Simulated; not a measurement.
**The clean (100) surface of rock-salt TiC (cut with top plane C + Ti)**

These are PBE (plane waves to 420 eV, PAW) values and carry that method's errors.

Slab: 3x3 surface cell, 72 atoms, 6.6 Å thick at the start (thin: gaps and levels are the slab's own); k 4x4x1, smearing 0.1 eV, dipole-corrected; 36 atoms held, the rest relaxed from a start that was already rumpled and all but relaxed; symmetry of the start imposed; no spin, no spin-orbit, no U.

```json
{
  "work_function_of_the_top_face": "4.45 eV",
  "cost": "very roughly 21 core-minutes"
}
```
